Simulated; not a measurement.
**Unnamed-code run on Co (P6_3/mmc, 4 atoms in the cell): self-consistent single point**

Method: PBE (plane waves, PAW; the unnamed code).

Input:

Unnamed-code input:
```yaml
crystal:
  lattice:
    - [2.466360, 0.000000, 0.000000]
    - [-1.233180, 2.135931, 0.000000]
    - [0.000000, 0.000000, 8.074480]
  atoms:
    - { symbol: Co, position: [0.000000, 0.000000, 0.000000], spin: 3.0 }
    - { symbol: Co, position: [0.000000, 0.000000, 0.500000], spin: 3.0 }
    - { symbol: Co, position: [0.333333, 0.666667, 0.250000], spin: 3.0 }
    - { symbol: Co, position: [0.666667, 0.333333, 0.750000], spin: 3.0 }
basis:
  ecutwfc: 30.9 Ry
kpoints:
  mp_grid: { grid: [14, 14, 4] }
hamiltonian:
  xc: pbe
  pseudopotentials: { kind: paw }
magnetization:
  spin_polarized: true
scf:
  occupations: { method: fermi_dirac, width: 0.0073 Ry }
output:
  forces: true
  eigenvalues: true
  stress: true
```

The program printed (abridged):

```
WARN the atoms were moved onto the symmetric positions of the space group found under crystal.symmetry.tolerance 1.0e-5 (fractional …
WARN dft: RAYON_NUM_THREADS=1 ignored (pool sized by the plan → 1); use --threads N
Pseudopotentials: kind: paw
Pseudopotential: Co, paw, valence charge 17
Crystal: 4 atoms, lattice volume = 42.536 Å³
Basis set: ecut = 420.4159175005146 eV, 813 PW (Γ), exchange–correlation on 36×36×108 points (8 copies of the dense FFT grid, shifted against one another)
Bands: 48, of which v1, the nominal top of the filled ones, is band 34 counted from 1 (33 counted from 0)
Symmetry: 24 space group operations
Space group: P63/mmc (ITA 194), of the structure as read, at distance tolerance 3.5e-5 Å
Magnetic group: BNS 194.263 (UNI 1493), of the structure as read, at distance tolerance 3.5e-5 Å
k-points: 72 of 784
Initial density: superposition of atomic densities (chi_scale 0.1, normalization cell)
Starting moments: Σ|m| = 12 μB on 4 of 4 sites
Initial wavefunctions: pseudopotential atomic-orbital guess
Eigensolver: davidson
Functional: x = pbe(κ = 0.804, μ = 0.2195149727645171), c = pbe(β = 0.06672455060314922)
SCF iter   1: F=—  HF=-20504.041878 eV  |F-HF|=—  |Δ(HF+E_count)|=         —  Δρ=1.92e-1 (↑1.92e-1 ↓7.05e-2)  dr2=5.15e0  dr2_m=6.16e0  M=7.174 μB ∫|m|=7.478 μB  β_m=0.30  ethr=3.10e-3  ⟨swp⟩=6.4  Hψ=23795  notcnv=0  defer=37
Mixer restart at iter 1: flushing history
all-band conjugate gradients solve this SCF's bands
preconditioner: auto → Kerker (q_TF=auto, 2.950 Å⁻¹)
spin=Collinear: Kerker preconditioning applied to the charge; magnetization (m = ρ↑ − ρ↓) channel mixes plain (no charge-response kernel on spin).
SCF iter   2: F=—  HF=-20502.109521 eV  |F-HF|=—  |Δ(HF+E_count)|=    1.93e0  Δρ=9.75e-2 (↑9.75e-2 ↓7.38e-2)  dr2=3.46e-1  dr2_m=2.81e0  M=7.155 μB ∫|m|=7.521 μB  β_m=0.48  ethr=3.10e-3  ⟨swp⟩=2.4  Hψ=11589  notcnv=0  defer=475
SCF iter   3: F=—  HF=-20503.931722 eV  |F-HF|=—  |Δ(HF+E_count)|=    1.82e0  Δρ=3.84e-2 (↑3.79e-2 ↓3.84e-2)  dr2=4.18e-3  dr2_m=5.65e-1  M=6.812 μB ∫|m|=7.303 μB  β_m=0.61  ethr=5.09e-4  ⟨swp⟩=2.0  Hψ=10931  notcnv=0  defer=475
SCF iter   4: F=—  HF=-20504.659582 eV  |F-HF|=—  |Δ(HF+E_count)|=   7.28e-1  Δρ=2.00e-2 (↑7.74e-3 ↓2.00e-2)  dr2=2.11e-1  dr2_m=1.85e-2  M=6.483 μB ∫|m|=7.075 μB  β_m=0.80  ethr=6.14e-6  ⟨swp⟩=2.0  Hψ=13091  notcnv=0  defer=475
SCF iter   5: F=—  HF=-20504.602727 eV  |F-HF|=—  |Δ(HF+E_count)|=   5.69e-2  Δρ=1.28e-2 (↑4.18e-3 ↓1.28e-2)  dr2=4.35e-2  dr2_m=1.05e-2  M=6.377 μB ∫|m|=6.981 μB  β_m=0.90  ethr=6.14e-6  ⟨swp⟩=3.0  Hψ=14792  notcnv=0  defer=475
SCF iter   6: F=—  HF=-20504.623703 eV  |F-HF|=—  |Δ(HF+E_count)|=   2.10e-2  Δρ=2.05e-3 (↑1.49e-3 ↓2.05e-3)  dr2=2.10e-3  dr2_m=7.30e-5  M=6.423 μB ∫|m|=7.024 μB  β_m=0.82  ethr=6.14e-6  ⟨swp⟩=2.0  Hψ=14263  notcnv=0  defer=507
SCF iter   7: F=—  HF=-20504.626091 eV  |F-HF|=—  |Δ(HF+E_count)|=   2.39e-3  Δρ=1.48e-3 (↑6.73e-4 ↓1.48e-3)  dr2=5.79e-4  dr2_m=3.40e-4  M=6.440 μB ∫|m|=7.038 μB  β_m=0.75  ethr=3.09e-6  ⟨swp⟩=2.0  Hψ=12107  notcnv=0  defer=507
SCF iter   8: F=—  HF=-20504.625985 eV  |F-HF|=—  |Δ(HF+E_count)|=   1.06e-4  Δρ=5.11e-4 (↑4.32e-4 ↓5.11e-4)  dr2=4.29e-5  dr2_m=7.26e-5  M=6.439 μB ∫|m|=7.037 μB  β_m=0.87  ethr=8.51e-7  ⟨swp⟩=1.8  Hψ=8087  notcnv=0  defer=507
SCF iter   9: F=—  HF=-20504.625979 eV  |F-HF|=—  |Δ(HF+E_count)|=   6.46e-6  Δρ=1.64e-4 (↑1.11e-4 ↓1.64e-4)  dr2=3.79e-6  dr2_m=6.52e-6  M=6.438 μB ∫|m|=7.036 μB  β_m=0.94  ethr=6.31e-8  ⟨swp⟩=2.2  Hψ=9315  notcnv=0  defer=507
SCF iter  10: F=—  HF=-20504.625978 eV  |F-HF|=—  |Δ(HF+E_count)|=   6.62e-7  Δρ=2.57e-5 (↑1.11e-5 ↓2.57e-5)  dr2=1.69e-7  dr2_m=1.17e-7  M=6.438 μB ∫|m|=7.036 μB  β_m=0.82  ethr=5.58e-9  ⟨swp⟩=2.0  Hψ=9899  notcnv=0  defer=507
SCF iter  11: F=—  HF=-20504.625978 eV  |F-HF|=—  |Δ(HF+E_count)|=   1.36e-8  Δρ=8.59e-6 (↑4.40e-6 ↓8.59e-6)  dr2=6.85e-8  dr2_m=2.04e-9  M=6.438 μB ∫|m|=7.036 μB  β_m=0.85  ethr=2.49e-10  ⟨swp⟩=1.5  Hψ=9317  notcnv=0  defer=507
SCF iter  12: F=-20504.625978 eV  HF=-20504.625978 eV  |F-HF|=6.16e-8  |Δ(HF+E_count)|=  4.37e-10  Δρ=1.21e-5 (↑2.70e-6 ↓1.21e-5)  dr2=7.42e-8  dr2_m=8.94e-9  M=6.438 μB ∫|m|=7.036 μB  ethr=1.01e-10  ⟨swp⟩=6.6  Hψ=26039  notcnv=0
SCF 1 converged in 12 iterations: F = -20504.625978 eV  dr2 = 7.42e-8
SCF converged after 12 iterations
Magnetization: 6.4377 μB (37.2189 up, 30.7811 down)
Absolute magnetization: 7.0382 μB (∫|ρ↑−ρ↓|, with the PAW one-centre terms)
Spin contamination: 0.1032 ħ² per cell (⟨S²⟩ above its minimum at these occupations)
Per-site moments (μB): [1.6688198, 1.6688198, 1.6878043, 1.6878043]
Free energy (F): -20504.625978 eV
Harris-Foulkes:  -20504.625978 eV  (|F-HF|=6.16e-8)
Internal energy: -20504.498704 eV  (E = F + TS)
E sigma→0 (E₀):  -20504.562341 eV
Entropy (-TS):   -0.127274 eV (-31.818 meV/atom)
Fermi energy:    19.217746 eV
--- Per-component energies (eV) ---
  E_band       = -946.662594
  E_kinetic    = 1817.083901
  E_local      = -11213.748789  (includes V_loc(G=0)·N_el)
  E_nonlocal   = 1816.223985
  E_hartree    = 4705.116738
  E_xc         = -637.007488
  E_vxc        = -822.092733  (∫ρ·V_xc dr)
  E_paw        = -6060.716594  (= ΣΔE_a)
  E_vpaw       = -1954.356863  (= ΣTr[D̂ρ^β])
  E_aug_tail   = 0.000313  (compensation charges beyond the density's cutoff)
  E_ewald      = -10931.450769
  E_smearing   = -0.127274  (= −TS)
  E_closure    = 0.000000  (closes the sum)
  Σ components = -20504.625978   (vs F -20504.625978, Δ=0.00e0)
--- Forces (eV/Å), atoms counted from 1 ---
  atom   1  Co    -0.00000000    -0.00000000     0.00000000
   [... zero for the other atoms too ...]
  max |Σ_I F_I| component: 3.47e-18 eV/Å
--- Stress (GPa, compression-positive) ---
        6.336294       0.000000      -0.000000
        0.000000       6.336294       0.000000
       -0.000000       0.000000       3.463367
  P = ⅓ Tr σ = 5.3787 GPa (53.787 kbar)
  The stress holds the Pulay correction. Without it, at fixed plane waves, as pw.x and ABINIT print it: P = 5.1953 GPa
--- Band table (eV; the first three rows and the last of 144) ---
  k-point 0 ↑: bands = ["-76.9351", "-76.9175", "-76.8854", "-76.8675", "-40.3447", "-40.2057", "-40.1359", "-40.0287", "-40.0287", "-40.0097", "-40.0097", "-39.9987", "-39.9987", "-39.9942", "-39.9796", "-39.9796", "9.9989", "12.2328", "12.2534", [...]
  k-point 1 ↑: bands = ["-76.9331", "-76.9211", "-76.8817", "-76.8695", "-40.3321", "-40.2450", "-40.0962", "-40.0270", "-40.0270", "-40.0149", "-40.0149", "-40.0072", "-39.9935", "-39.9935", "-39.9814", "-39.9814", "10.1565", "11.3451", "13.1021", [...]
  k-point 2 ↑: bands = ["-76.9278", "-76.9278", "-76.8749", "-76.8749", "-40.2965", "-40.2965", "-40.0438", "-40.0438", "-40.0220", "-40.0220", "-40.0220", "-40.0220", "-39.9864", "-39.9864", "-39.9864", "-39.9864", "10.6183", "10.6183", "13.6352", [...]
  k-point 71 ↓: bands = ["-74.8072", "-74.8072", "-74.7988", "-74.7988", "-38.2693", "-38.2693", "-38.2443", "-38.2443", "-38.1973", "-38.1973", "-38.1712", "-38.1712", "-38.0814", "-38.0814", "-38.0594", "-38.0594", "16.1319", "16.1319", "16.1754", [...]
```

The run converged in 12 iterations.

The cell is the double-hcp stacking (ABAC) of cobalt, not its ambient hcp phase, which has the same space group but two atoms in the cell. The starting cell comes from a database of computed structures (which also holds hypothetical and non-ambient phases and stackings), without a prior relaxation at this level. Its lattice was rescaled by a random factor within 2.5 % of one. The magnetic order is the one reached from the typed start; others were not searched systematically. With a pressure of about 5 GPa the cell is away from its equilibrium volume at this level. The unnamed code's pressure includes its estimate of the finite-basis (Pulay) stress.
